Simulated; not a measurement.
System: O vacancy in TiO2 (Pbcn) (charge state +2). These are PBE, PAW (plane waves to 420 eV) values and carry that method's errors.

96-site cell at the relaxed PBE lattice, the Γ point alone, smearing 0.01 eV, spin-restricted, no finite-size correction. No zero-point or tunnelling terms. The charge state is imposed; whether it is stable for some Fermi level was not computed. Forms of the defect that were not tried may lie lower.

Barriers: single points on a 2×2×2 k-point mesh shifted by half a step at the bands' geometries.

The step: a nearby O atom hops onto the vacant site. Atoms about the jump, Cartesian Å from the middle of the jump, before and after:

```csv
atom,x0,y0,z0,x1,y1,z1
O1,0.03,-0.63,1.19,-0.03,0.63,-1.19
Ti2,-1.16,-1.09,-0.28,-1.21,-0.95,-0.63
Ti3,1.52,2.16,-0.21,1.20,1.79,-0.35
Ti4,-1.00,1.02,2.07,-1.16,1.13,2.18
O5,-1.96,0.67,0.35,-2.01,0.63,0.47
O6,0.24,2.15,1.24,0.19,2.07,1.25
O7,2.52,0.70,0.46,2.46,0.67,0.48
O8,0.19,-2.04,-1.21,0.20,-2.07,-1.20
O9,2.30,-2.10,0.46,2.27,-2.06,0.49
Ti10,1.28,-1.76,2.06,1.52,-2.12,2.25
O11,-2.08,-0.66,2.89,-1.96,-0.63,2.81
O12,-2.31,-2.19,0.51,-2.27,-2.09,0.43
O13,-2.01,-0.59,-1.99,-2.16,-0.65,-2.10
O14,0.01,0.67,3.69,0.02,0.67,3.65
O15,2.46,-0.63,-1.99,2.50,-0.63,-2.00
O16,0.20,-3.42,1.25,0.22,-3.36,1.28
O17,2.49,-0.64,2.92,2.52,-0.66,2.92
O18,2.27,2.10,-1.98,2.28,2.14,-2.00
O19,0.22,3.40,-1.18,0.20,3.46,-1.20
Ti20,3.54,-0.97,-0.39,3.56,-0.97,-0.38
Ti21,1.20,-1.75,-2.82,1.25,-1.75,-2.82
Ti22,-1.21,0.98,-3.10,-1.05,1.06,-2.91
O23,0.21,-2.12,3.70,0.24,-2.11,3.70
O24,2.29,2.15,2.93,2.30,2.14,2.92
Ti25,-3.30,1.80,-0.40,-3.31,1.80,-0.36
```

Question: Give the saddle-point geometry and the barrier.

Answer: 
| atom | x | y | z |
|---|---|---|---|
| O1 | 0.10 | 0.04 | 0.41 |
| Ti2 | -1.13 | -1.04 | -0.43 |
| Ti3 | 1.32 | 1.83 | -0.12 |
| Ti4 | -1.10 | 1.06 | 2.00 |
| O5 | -2.24 | 0.69 | 0.44 |
| O6 | 0.16 | 2.32 | 1.37 |
| O7 | 2.59 | 0.71 | 0.50 |
| O8 | 0.19 | -2.12 | -1.28 |
| O9 | 2.31 | -2.08 | 0.44 |
| Ti10 | 1.54 | -2.05 | 2.17 |
| O11 | -1.95 | -0.66 | 2.78 |
| O12 | -2.26 | -2.14 | 0.49 |
| O13 | -2.00 | -0.56 | -2.04 |
| O14 | 0.01 | 0.67 | 3.62 |
| O15 | 2.46 | -0.65 | -1.99 |
| O16 | 0.21 | -3.33 | 1.24 |
| O17 | 2.53 | -0.66 | 2.93 |
| O18 | 2.15 | 2.01 | -1.90 |
| O19 | 0.13 | 3.36 | -1.17 |
| Ti20 | 3.59 | -0.96 | -0.41 |
| Ti21 | 1.21 | -1.76 | -2.84 |
| Ti22 | -1.23 | 1.01 | -3.12 |
| O23 | 0.25 | -2.12 | 3.68 |
| O24 | 2.31 | 2.15 | 2.96 |
| Ti25 | -3.38 | 1.83 | -0.40 |
It lies 1.08 eV above the start and 1.08 eV above the end. The saddle point's order was not checked.
